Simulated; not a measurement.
A calculation on BaS3 (P-42₁m, No. 113) returned lattice constant a 7.208 Å, lattice parameter c 4.465 Å, cohesive energy 2.39 eV/atom.

Task: Which level of theory produced these numbers?
(A) PBE0
(B) PBEsol
(C) Hartree–Fock
(D) r²SCAN

Result: C, Hartree–Fock

The others give: PBEsol 6.792 Å, 4.100 Å, 4.22 eV/atom; r²SCAN 6.924 Å, 4.204 Å, 4.01 eV/atom; PBE0 6.907 Å, 4.207 Å, 3.78 eV/atom.

Unless a cell is named, each level is at its own relaxed cell (Hartree–Fock 29.00, PBE0 25.09, PBEsol 23.64, r²SCAN 25.19 Å³/atom).

The program's density-functional and Hartree–Fock values are scalar-relativistic unless marked +SOC, with PAW data made under PBE.
